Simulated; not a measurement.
Results of r²SCAN (plane waves, PAW) for cubic perovskite RbCaF3 (cubic form, which distorts at low temperature).

Settings: plane-wave cutoff 560 eV, 8×8×8 k mesh, Fermi–Dirac smearing 0.01 eV, scalar-relativistic PAW data made under PBE.

Properties against volume:

```
V (Å³/atom)  P (GPa)  direct gap at Γ (eV)  smallest gap on the k mesh (eV)
-----------  -------  --------------------  -------------------------------
16.557          3.94                 7.884                            7.800
16.909          2.47                 7.774                            7.674
17.261          1.17                 7.668                            7.554
17.613          0.00                 7.565                            7.440
17.966         -1.04                 7.466                            7.331
18.318         -1.97                 7.369                            7.226
18.670         -2.81                 7.276                            7.125
```

The fundamental gap (7.44 eV at the equilibrium volume, with added k points) lies elsewhere than Γ–Γ.

Note: the relaxation could not lower the start's symmetry, so the cell can be a saddle point above a distorted one.

Spin–orbit coupling is not included.
